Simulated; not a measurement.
# Pressure series in Mo6PbS8

Base system: Mo6PbS8 (space group R-3, No. 148; a = 9.088 Å, c = 11.443 Å (hexagonal axes)).

Cell and atoms are relaxed at each pressure.

Computed with PBEsol (PAW; 420 eV plane waves; spin-orbit coupling left out).

| pressure (GPa) | volume per atom (Å³/atom) |
|---|---|
| -2 | 18.697 |
| -1 | 18.421 |
| 0 | 18.189 |
| 0.3 | 18.129 |
| 0.7 | ? |
| 1.5 | 17.879 |
| 3 | 17.604 |
| 5 | 17.278 |
| 10 | 16.598 |

Q: Fit the third-order Birch–Murnaghan form P(V) = (3B₀/2)[(V₀/V)^(7/3) − (V₀/V)^(5/3)]·[1 + (3/4)(B₀′ − 4)((V₀/V)^(2/3) − 1)] (squares taken in P) to the rows shown and predict the withheld row.

A: Least squares on the printed values gives V₀ = 18.195 Å³/atom, B₀ = 81.6 GPa, B₀′ = 6.3; this predicts 18.043 Å³/atom, and the run gives 18.040 Å³/atom, 0.003 lower.

Load acts through the strain it causes; cell and atoms are relaxed under it. No phonon test of stability was made. Competing high-pressure phases were not computed. All final runs are without spin polarisation.
